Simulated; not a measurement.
For Sb (model structure, I-43m, No. 217, 4 atoms in the cell), PBE-D3(BJ) (plane waves, PAW) gives:

| Property | Value |
|---|---|
| equilibrium lattice constant a | 6.609 Å |
| cohesive energy | 2.80 eV/atom |

Question: What does r²SCAN+rVV10 (plane waves, PAW) give for the same quantities?

Answer: 
- lattice constant a: 6.896 Å (goes up by 4.3 %)
- cohesive energy: 2.50 eV/atom (drops by 0.30 eV/atom)

Changes are worked out from the printed values.

Unless a cell is named, each level is at its own relaxed cell (PBE-D3(BJ) 36.08, r²SCAN+rVV10 41.00 Å³/atom).

Levels without +SOC leave out spin–orbit coupling, which shifts energies and cells of such heavy elements.

The program's density-functional and Hartree–Fock values are scalar-relativistic unless marked +SOC, with PAW data made under PBE.

A model structure was made by putting elements into a prototype or built by hand; it is no filed structure, need not be a known phase, and can be a saddle point held by its symmetry.
